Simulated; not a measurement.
## Generalised stacking-fault line: InN (wurtzite), prismatic {10-10} plane, cut in the gap of 2.07 Å between InN and InN layers, slip along 1/3<11-20>

These are PBE (plane waves to 420 eV, PAW) values and carry that method's errors.

One fault in a tilted periodic cell of 12 layers (18.605 Å high, held); atoms relax along the normal alone, which with the held height raises the peaks somewhat. Slip vector 3.580 Å long. k-points: Γ-centred 7×5×2 mesh; occupations: Fermi-Dirac, 0.050 eV; spin polarisation not allowed. Scalar-relativistic, no spin-orbit coupling.

```
fraction of slip | γ (mJ/m²)
    0.000 |  0
    0.083 | # 67
    0.167 | ###### 264
    0.250 | ############ 577
    0.333 | #################### 952
    0.417 | ########################### 1273
    0.500 | ############################## 1400
    0.583 | ########################### 1273
    0.667 | #################### 952
    0.750 | ############ 577
    0.833 | ###### 264
    0.917 | # 67
```

The highest fault energy on the line is 1400 mJ/m² at 0.50 of the slip and the inner minima (faults that can rest on this line) is none on the points computed. The steepest rise (ideal shear stress of rigid slip, from neighbouring points) is 13 GPa and the pressure of the held cell at the peak comes out as -1.02 GPa.
